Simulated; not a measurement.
## Response to strain in CdSe

Take CdSe in the zinc blende structure (space group F-43m, No. 216) as the base.

```xyz
2
Lattice="0.0000 3.0982 3.0982 3.0982 0.0000 3.0982 3.0982 3.0982 0.0000" Properties=species:S:1:pos:R:3 pbc="T T T"
Se     4.6473     4.6473     4.6473
Cd     0.0000     0.0000     0.0000
```

Cartesian axes are those of the cell as printed.

Strains are applied to the cell and any free atomic positions relax; under biaxial strain the out-of-plane vector relaxes too; under stress the whole cell relaxes.

Calculations: Kohn–Sham DFT with the PBE functional, run with PAW and 420 eV plane waves, without spin-orbit coupling, earlier PAW set.

Notes on the quantities. energy relative to the base: free energy F; pressure: mean of the normal stresses, compression positive.

| change | energy relative to the base | band gap | shortest interatomic distance | pressure |
|---|---|---|---|---|
| base | 0 meV/atom | 0.49 eV | 2.683 Å | -0.01 GPa |
| biaxial strain −4.63 %, plane normal [001], relaxed out of plane | +18 meV/atom | 0.40 eV | 2.659 Å | 1.46 GPa |
| biaxial strain −0.20 %, plane normal [110], relaxed out of plane | +0.1 meV/atom | 0.49 eV | 2.680 Å | 0.10 GPa |
| biaxial strain +3.82 %, plane normal [110], relaxed out of plane | ? | 0.21 eV | 2.707 Å | -1.79 GPa |
| isotropic strain −0.59 % | +1.3 meV/atom | 0.53 eV | 2.667 Å | 0.82 GPa |
| isotropic strain +1.24 % | +5.5 meV/atom | 0.42 eV | 2.716 Å | -1.52 GPa |
| uniaxial strain ε_zz = +0.70 % | +0.3 meV/atom | 0.47 eV | 2.689 Å | -0.31 GPa |
| uniaxial stress, 2 GPa compression along x | +26 meV/atom | 0.25 eV | 2.675 Å | – |
| tensor shear ε_xz = −2.31 % | +4.3 meV/atom | 0.39 eV | 2.675 Å | -0.01 GPa |
| uniaxial stress, 0.5 GPa tension along z | ? | 0.46 eV | 2.687 Å | – |

Q: Complete the table.

A: 
- biaxial strain +3.82 %, plane normal [110], relaxed out of plane, energy relative to the base: +19 meV/atom
- uniaxial stress, 0.5 GPa tension along z, energy relative to the base: +0.9 meV/atom

A biaxial case was relaxed in a doubled cell and then solved in the primitive one. Stability under load was not tested beyond the relaxation. The zero or small gap of CdSe under biaxial strain +3.82 %, plane normal [110], relaxed out of plane and CdSe under uniaxial stress, 2 GPa compression along x can change with the level of theory.
